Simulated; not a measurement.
The reference is BeTe in the zinc blende structure (space group F-43m, No. 216; a = 5.604 Å). Axes: x, y, z lie along the cube axes.

Level of theory: DFT with PBEsol, PAW potentials and a 420 eV plane-wave cutoff, no SOC.

Base values:

| Property | Result |
|---|---|
| Valley order | X along ⟨100⟩ 1.84 eV; L along ⟨111⟩ 3.08 eV |

Modification: compressive biaxial strain of 1.50 % in the plane normal to [001], as in epitaxy on a mismatched substrate; the out-of-plane cell vector and the atoms relax.

Question: Estimate the effect on the valley order, energy relative to the base and ratio −ε⊥/ε∥.

Answer: The valley order (the lowest conduction-band minima on the path, energy above the VBM, named in the base's zone) goes from X along ⟨100⟩ 1.84 eV; L along ⟨111⟩ 3.08 eV to X along [010] 1.68 eV; X along [001] 1.87 eV; L along [111] 3.05 eV; the energy increases by 3.5 meV/atom; the ratio −ε⊥/ε∥ amounts to 0.80.

With Te present, leaving out spin-orbit coupling can change the band edges. The levels and masses belong to the bands next to the band gap. No phonon test of stability was made.
